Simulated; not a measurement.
A frame of ab initio MD of molten Hf22Si22O88 on silicon (001), 628 fs into this leg, kinetic temperature 3076 K, at a set volume with crystal atoms held. The leg lasts 0.6 ps and starts with fresh velocities, so the frame isn't in equilibrium. It is a model cell: composition and starting density were chosen by hand.

```
CELL_PARAMETERS angstrom
     11.60360     0.00000     0.00000
      0.00000    11.60360     0.00000
      0.00000     0.00000    27.48765
ATOMIC_POSITIONS crystal
  Si 0.16667 0.16667 0.01091
  Si 0.16667 0.50002 0.01091
  Si 0.16667 0.83336 0.01091
  Si 0.50002 0.16667 0.01091
  Si 0.50002 0.50002 0.01091
  Si 0.50002 0.83336 0.01091
  Si 0.83336 0.16667 0.01091
  Si 0.83336 0.50002 0.01091
  Si 0.83336 0.83336 0.01091
  Si 0.16667 0.00000 0.06065
  Si 0.16667 0.33334 0.06065
  Si 0.16667 0.66669 0.06065
  Si 0.50002 0.00000 0.06065
  Si 0.50002 0.33334 0.06065
  Si 0.50002 0.66669 0.06065
  Si 0.83336 0.00000 0.06065
  Si 0.83336 0.33334 0.06065
  Si 0.83336 0.66669 0.06065
  Si 0.00000 0.00000 0.11041
  Si 0.00000 0.33334 0.11041
  Si 0.00000 0.66669 0.11041
  Si 0.33334 0.00000 0.11041
  Si 0.33334 0.33334 0.11041
  Si 0.33334 0.66669 0.11041
  Si 0.66669 0.00000 0.11041
  Si 0.66669 0.33334 0.11041
  Si 0.66669 0.66669 0.11041
  Si 0.00000 0.16667 0.16014
  Si 0.00000 0.50002 0.16014
  Si 0.00000 0.83336 0.16014
  Si 0.33334 0.16667 0.16014
  Si 0.33334 0.50002 0.16014
  Si 0.33334 0.83336 0.16014
  Si 0.66669 0.16667 0.16014
  Si 0.66669 0.50002 0.16014
  Si 0.66669 0.83336 0.16014
  Si 0.16667 0.16667 0.20991
  Si 0.16667 0.50002 0.20991
  Si 0.16667 0.83336 0.20991
  Si 0.50002 0.16667 0.20991
  Si 0.50002 0.50002 0.20991
  Si 0.50002 0.83336 0.20991
  Si 0.83336 0.16667 0.20991
  Si 0.83336 0.50002 0.20991
  Si 0.83336 0.83336 0.20991
  Si 0.16667 0.00000 0.25964
  Si 0.16667 0.33334 0.25964
  Si 0.16667 0.66669 0.25964
  Si 0.50002 0.00000 0.25964
  Si 0.50002 0.33334 0.25964
  Si 0.50002 0.66669 0.25964
  Si 0.83336 0.00000 0.25964
  Si 0.83336 0.33334 0.25964
  Si 0.83336 0.66669 0.25964
  Si 0.00000 0.00000 0.30941
  Si 0.00000 0.33334 0.30941
  Si 0.00000 0.66669 0.30941
  Si 0.33334 0.00000 0.30941
  Si 0.33334 0.33334 0.30941
  Si 0.33334 0.66669 0.30941
  Si 0.66669 0.00000 0.30941
  Si 0.66669 0.33334 0.30941
  Si 0.66669 0.66669 0.30941
  Si 0.00000 0.16667 0.35914
  Si 0.00000 0.50002 0.35914
  Si 0.00000 0.83336 0.35914
  Si 0.33334 0.16667 0.35914
  Si 0.33334 0.50002 0.35914
  Si 0.33334 0.83336 0.35914
  Si 0.66669 0.16667 0.35914
  Si 0.66669 0.50002 0.35914
  Si 0.66669 0.83336 0.35914
  Si 0.16667 0.16667 0.40891
  Si 0.16667 0.50002 0.40891
  Si 0.16667 0.83336 0.40891
  Si 0.50002 0.16667 0.40891
  Si 0.50002 0.50002 0.40891
  Si 0.50002 0.83336 0.40891
  Si 0.83336 0.16667 0.40891
  Si 0.83336 0.50002 0.40891
  Si 0.83336 0.83336 0.40891
  Hf 0.56518 0.64907 0.57001
  Hf 0.69563 0.85892 0.75796
  Hf 0.23172 0.27772 0.68468
  Hf 0.69256 0.91241 0.58443
  Hf 0.64077 0.58857 0.69141
  Hf 0.66950 0.41682 0.83081
  Hf 0.25764 0.26307 0.52230
  Hf 0.56864 0.14421 0.67790
  Hf 0.81984 0.02906 0.90248
  Hf 0.43615 0.57841 0.78841
  Hf 0.91041 0.13435 0.57287
  Hf 0.45921 0.40002 0.62014
  Hf 0.98779 0.51034 0.53302
  Hf 0.80342 0.38341 0.70626
  Hf 0.91226 0.53838 0.88217
  Hf 0.39226 0.99569 0.94447
  Hf 0.39688 0.02818 0.59216
  Hf 0.39951 0.15999 0.79459
  Hf 0.67617 0.04189 0.48061
  Hf 0.23270 0.18443 0.88545
  Hf 0.87799 0.02348 0.67841
  Hf 0.16516 0.03388 0.49855
  Si 0.87381 0.75832 0.69310
  Si 0.94053 0.60156 0.63987
  Si 0.04099 0.47049 0.72719
  Si 0.20955 0.70049 0.48749
  Si 0.54572 0.94813 0.84448
  Si 0.01351 0.74506 0.94739
  Si 0.26000 0.05528 0.72778
  Si 0.97283 0.27008 0.48957
  Si 0.37982 0.51309 0.50801
  Si 0.28422 0.76243 0.72840
  Si 0.09458 0.62463 0.69416
  Si 0.65086 0.36847 0.95447
  Si 0.76478 0.72544 0.48937
  Si 0.95761 0.99581 0.80731
  Si 0.13312 0.30144 0.79872
  Si 0.29152 0.75261 0.60282
  Si 0.39629 0.53545 0.94682
  Si 0.43926 0.25326 0.92076
  Si 0.16857 0.61297 0.93913
  Si 0.15768 0.53862 0.82570
  Si 0.69643 0.16797 0.75979
  Si 0.71903 0.38271 0.53410
  O  0.74061 0.21432 0.71284
  O  0.70182 0.75481 0.60595
  O  0.65476 0.47604 0.56778
  O  0.90549 0.06375 0.75271
  O  0.19026 0.09536 0.68204
  O  0.35888 0.22134 0.72678
  O  0.58441 0.29733 0.62255
  O  0.24282 0.09799 0.95946
  O  0.73258 0.86010 0.52524
  O  0.86143 0.93844 0.62065
  O  0.14647 0.22851 0.75133
  O  0.49804 0.92729 0.89759
  O  0.77664 0.09529 0.54691
  O  0.43451 0.06175 0.66536
  O  0.71853 0.41875 0.90399
  O  0.55282 0.00164 0.55731
  O  0.34731 0.66240 0.49324
  O  0.22031 0.72152 0.64740
  O  0.75073 0.72595 0.70799
  O  0.15423 0.99090 0.41831
  O  0.93560 0.40438 0.74941
  O  0.82801 0.88478 0.79864
  O  0.18318 0.69089 0.56706
  O  0.24357 0.14984 0.46686
  O  0.93727 0.74380 0.99191
  O  0.67000 0.47382 0.99575
  O  0.29334 0.89591 0.60096
  O  0.30266 0.03468 0.85836
  O  0.55335 0.18044 0.75289
  O  0.14136 0.56375 0.49723
  O  0.98388 0.69923 0.71830
  O  0.64432 0.43426 0.73027
  O  0.28371 0.58066 0.82535
  O  0.50087 0.51111 0.91366
  O  0.87935 0.37895 0.36186
  O  0.53836 0.93845 0.45268
  O  0.45499 0.52486 0.55324
  O  0.35778 0.41851 0.66978
  O  0.18174 0.66950 0.40788
  O  0.16522 0.32537 0.40669
  O  0.91560 0.17674 0.65030
  O  0.78722 0.98702 0.42992
  O  0.10209 0.23689 0.85207
  O  0.97268 0.68209 0.90038
  O  0.31195 0.30903 0.59270
  O  0.98352 0.62184 0.58458
  O  0.38731 0.10204 0.03764
  O  0.25604 0.46132 0.94674
  O  0.56380 0.64629 0.75208
  O  0.78881 0.22685 0.45477
  O  0.29220 0.89198 0.74409
  O  0.55823 0.34826 0.40074
  O  0.30892 0.29773 0.83746
  O  0.68922 0.01533 0.65928
  O  0.03453 0.00143 0.53482
  O  0.61660 0.71462 0.50236
  O  0.11133 0.50693 0.88080
  O  0.09352 0.39130 0.67629
  O  0.81922 0.50607 0.66190
  O  0.70718 0.00230 0.85079
  O  0.10477 0.32585 0.53402
  O  0.79883 0.53975 0.83288
  O  0.17162 0.84379 0.47738
  O  0.30049 0.66143 0.95836
  O  0.09886 0.79523 0.28186
  O  0.70395 0.25971 0.79814
  O  0.16818 0.70862 0.73608
  O  0.54182 0.13184 0.46180
  O  0.69508 0.03310 0.74264
  O  0.43777 0.74921 0.58722
  O  0.75417 0.13876 0.96102
  O  0.90703 0.07642 0.85602
  O  0.08865 0.69721 0.19270
  O  0.28280 0.10042 0.54005
  O  0.88101 0.48514 0.94753
  O  0.02361 0.59412 0.81347
  O  0.85684 0.39234 0.52693
  O  0.51967 0.44353 0.80557
  O  0.86505 0.63171 0.49778
  O  0.51446 0.53623 0.46796
  O  0.13376 0.44031 0.78724
  O  0.53591 0.21943 0.88713
  O  0.50300 0.05983 0.82804
  O  0.29166 0.41381 0.49837
  O  0.77861 0.86444 0.95410
  O  0.07303 0.18417 0.45976
  O  0.54131 0.82546 0.80930
  O  0.52136 0.58688 0.64663
```

Calculation: PBE, scalar-relativistic without spin-orbit coupling (plane waves to 420 eV, PAW). Sampling: the zone centre alone; Fermi-Dirac width 0.1 eV; no spin polarisation. One k-point is coarse where levels lie close to the Fermi energy, as here: forces can move by some tenths of an eV/Å on a denser mesh.

Task: What forces act on the atoms?

Result: 
```
atom      Fx     Fy     Fz
-----  -----  -----  -----
Si1    -0.58  -1.97  -0.68
Si2    -0.31  -0.60  -0.34
Si3     0.92   0.74  -0.75
Si4     0.77   1.31  -1.70
Si5     1.88  -0.26   2.92
Si6    -0.98   0.73  -0.40
Si7     0.10  -0.81  -0.28
Si8    -0.54  -0.52  -2.66
Si9    -2.12   0.63  -1.83
Si10   -0.61   0.25   0.16
Si11    0.56   0.27  -0.58
Si12    0.70   0.03   0.06
Si13   -0.24  -1.07   0.36
Si14   -0.06   0.35   0.01
Si15    0.32   0.40   0.11
Si16    0.51   0.52  -0.30
Si17    0.31  -0.16  -0.52
Si18   -1.07   0.07   0.30
Si19   -0.01   0.15  -0.05
Si20   -0.15  -0.35   0.05
Si21   -0.18  -0.17  -0.43
Si22   -0.21  -0.41   0.72
Si23    0.07  -0.14   0.05
Si24   -0.09   0.18   0.11
Si25   -0.07   0.22   0.06
Si26   -0.23   0.17   0.11
Si27   -0.03  -0.40   0.16
Si28   -0.01  -0.14   0.04
Si29   -0.04  -0.08  -0.08
Si30   -0.27  -0.09  -0.14
Si31   -0.04  -0.05  -0.01
Si32    0.04   0.09   0.00
Si33    0.22  -0.17   0.07
Si34    0.17  -0.06  -0.05
Si35   -0.12   0.10   0.04
Si36   -0.06  -0.08  -0.02
Si37    0.12   0.06  -0.11
Si38   -0.02  -0.41  -0.23
Si39   -0.29   0.81  -1.06
Si40   -0.07   0.04   0.07
Si41   -0.01  -0.07   0.02
Si42   -0.10  -0.03   0.03
Si43    0.01   0.19   0.01
Si44   -0.05  -0.11  -0.03
Si45    0.15   0.04   0.04
Si46   -0.24   0.18   0.11
Si47    0.14  -0.07   0.06
Si48   -0.25  -0.91   0.78
Si49    0.08  -0.13  -0.08
Si50    0.02   0.11   0.00
Si51    0.10  -0.04  -0.01
Si52   -0.03  -0.19  -0.15
Si53    0.07  -0.03  -0.37
Si54   -0.04   0.00  -0.15
Si55   -0.38   0.22   0.25
Si56   -0.48  -0.40  -0.08
Si57   -0.65   0.56   0.11
Si58    0.49   0.11   0.10
Si59    0.31  -0.05   0.17
Si60    0.46   0.06   0.13
Si61    0.00   0.24  -0.02
Si62    0.04   0.06   0.13
Si63    0.11   0.09  -0.08
Si64    0.34  -0.32  -0.71
Si65   -0.59  -0.52   0.10
Si66   -0.07  -0.11   0.61
Si67   -0.25  -0.13  -0.05
Si68   -0.06  -0.07   0.27
Si69   -0.27   0.07   0.31
Si70   -0.02  -0.35  -0.89
Si71   -0.42   0.51  -0.24
Si72    0.00  -0.78  -0.31
Si73   -0.23   1.40   1.00
Si74   -0.19  -1.41  -0.62
Si75   -0.40   1.65  -0.39
Si76    1.32   3.02  -2.10
Si77    1.78  -2.80   0.60
Si78    1.97   2.36   1.57
Si79   -0.07  -2.01  -4.09
Si80    0.70  -1.56  -0.97
Si81   -1.84   1.15   1.25
Hf82    3.26   1.70  -0.09
Hf83    1.02   1.30   2.79
Hf84    0.56   1.29  -1.53
Hf85    1.69   1.78   6.05
Hf86    0.44   0.30   2.26
Hf87    2.53  -0.99   1.49
Hf88   -0.80   2.94   1.65
Hf89    3.82   1.08  -0.11
Hf90   -8.01  -3.59   6.24
Hf91   -0.07   1.89  -0.19
Hf92    4.68  -1.56   1.07
Hf93   -0.66   2.57  -3.56
Hf94    1.10   1.50  -2.97
Hf95   -2.18  -4.20   1.39
Hf96    2.85  -0.82  -2.39
Hf97    0.08  -0.37   0.53
Hf98   -0.59  -1.57  -0.68
Hf99   -0.64   1.38   0.36
Hf100  -0.18  -1.30   1.09
Hf101   2.64  -3.11   2.02
Hf102  -2.64   1.24   2.40
Hf103  -3.34  -7.46  -2.47
Si104   4.63   2.76  -3.52
Si105  -1.02   2.30   0.35
Si106   3.24  -1.68  -0.54
Si107  -0.68  -2.30   3.56
Si108   5.42  -6.57   1.07
Si109   5.50   1.19  -1.96
Si110   1.77  -3.19   3.16
Si111   1.33  -1.34   0.42
Si112   1.55   4.93  -5.67
Si113   5.28  -0.71  -1.41
Si114   1.19   4.62   0.27
Si115  -0.04  -0.15  -2.05
Si116  -2.37   2.48   0.08
Si117  -1.23  -0.55  -3.18
Si118   2.12  -2.02   3.28
Si119   0.16   0.28  -5.74
Si120  -5.02   0.76   1.07
Si121  -1.32   0.59   3.24
Si122   0.99  -2.34  -0.27
Si123  -6.47   4.73   3.07
Si124  -2.61  -5.43   3.22
Si125  -2.80  -1.01  -0.13
O126    2.82   3.90  -7.04
O127   -2.43  -1.84   0.16
O128    0.74   1.63   0.66
O129    1.83  -0.35   1.48
O130   -0.35   0.84  -2.15
O131   -0.64   0.90  -0.64
O132    0.35  -3.75   2.92
O133   -0.52   1.48  -0.41
O134    3.26   0.05  -5.67
O135    0.83   0.07  -2.85
O136   -0.60   0.75  -0.04
O137   -0.81  -0.47   2.18
O138   -4.01  -1.44  -1.98
O139   -1.78  -1.27  -2.52
O140   -1.81  -1.79  -0.73
O141   -2.07   0.44   1.07
O142   -1.21  -1.52  -0.47
O143   -1.14  -1.56   6.87
O144   -4.98  -1.38   2.31
O145    0.18   0.56   0.39
O146   -1.86  -0.85   0.76
O147   -0.41  -1.09  -1.10
O148    3.51   1.95  -2.72
O149    5.76   4.13  -4.94
O150   -1.58  -0.41   3.19
O151    0.10   1.10   0.30
O152    0.89   2.34  -0.39
O153   -1.30   3.51   1.61
O154   -1.69  -0.13  -1.27
O155   -1.68   1.14  -1.96
O156   -1.17  -0.01   1.43
O157    3.05   0.81  -1.68
O158    2.63   0.84  -0.45
O159    0.76   0.10  -2.21
O160    0.52   1.61   1.87
O161   -0.44  -3.21  -1.91
O162   -1.26  -2.36   3.94
O163   -2.34  -1.09   3.58
O164   -0.02   0.65   3.23
O165    0.53   1.60   0.03
O166    0.11  -0.19  -2.43
O167    0.93   0.02  -0.01
O168   -3.43   2.15  -3.50
O169   -1.86   2.39  -1.01
O170    1.16  -1.28  -0.08
O171   -1.00  -1.67  -0.24
O172   -0.48  -0.99   0.09
O173    1.38   0.67   1.20
O174    0.23   0.21  -0.82
O175   -0.42   0.14   3.11
O176   -0.43   3.80  -1.09
O177   -2.19   0.33   0.79
O178   -0.60  -1.85  -1.99
O179   -1.31   1.30  -1.44
O180   -3.29   2.55   2.78
O181    2.05  -2.17   0.26
O182    0.55  -0.30   2.52
O183    0.15  -0.37   2.46
O184    0.34   1.42  -1.63
O185   -2.72  -0.91   1.81
O186   -2.51   0.62   0.19
O187   -3.07  -1.31  -1.96
O188    0.98  -3.34  -1.11
O189    1.42  -0.85  -1.73
O190    0.48  -0.96  -1.30
O191    2.22   4.76   5.53
O192   -3.81  -3.23   0.35
O193   -0.59   2.07   1.37
O194   -0.86  -2.83   1.70
O195   -2.08  -0.40   0.66
O196    1.62   0.19  -0.51
O197    5.15   2.65  -4.91
O198    1.15   1.22   1.56
O199    3.22  -2.42   5.55
O200   -0.15   0.42   5.23
O201    1.36  -0.25  -0.29
O202    1.96   1.40   1.48
O203   -1.57   0.12   0.26
O204    0.36  -0.62   0.98
O205   -3.04  -2.01  -1.12
O206    0.65  -4.94  -3.16
O207    2.70   0.20  -2.82
O208   -1.72   4.87  -3.64
O209    2.02   1.20  -1.35
O210    1.32   0.97   1.16
O211   -4.61  -0.64   0.85
O212    2.05   2.88   0.12
O213   -0.38  -1.41  -1.83
```
(forces in eV/Å)
